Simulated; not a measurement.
**Worked sum: surface energy of the Nb(110) slab, the mean of its two faces**

This concerns the surface energy of the Nb(110) slab, the mean of its two faces. Reaction: 4 Nb (bcc) → cell A.

A: a slab of Nb (bcc, Im-3m) cut along (110), 4 atoms, rhombic cell of 2.87 Å (7.8 Å²), symmetry Cmme within 0.02 Å, 6.8 Å thick under 16 Å of vacuum, in-plane vectors held at the crystal's; planes from bottom to top: Nb × 4; all atoms within 0.5 Å of the crystal's sites, in a cell too small to show a reconstruction; spin state with PBE: run without spin.

Method: PAW, neutral cells at 0 K with nuclei at rest, on structures from PBE. The program runs with its PAW set soft_1. Other levels take these structures. The lattices are those relaxed with PBE, so at other levels the solids can be strained, which adds to the spread. A dispersion term (D3(BJ), or D4 for r2SCAN) was computed beside these levels and is taken off wherever the name lacks it.

Total energies of the cells in eV, at zero smearing width. They compare only within one column; the weights balance every element.

```csv
cell,atoms,weight,r2SCAN,LDA
A: Nb(110) slab,4,+1,-18252.48084,-17768.05365
Nb (bcc),1,−4,-4563.65601,-4442.59029
```

r2SCAN: (-18252.48084) − 4 × (-4563.65601) = 2.1432 eV; dividing by 2 × 7.754 Å² and converting at 16.022 J/m² per eV/Å² gives 2.21 J/m².

LDA: (-17768.05365) − 4 × (-4442.59029) = 2.3075 eV; dividing by 2 × 7.754 Å² and converting at 16.022 J/m² per eV/Å² gives 2.38 J/m².
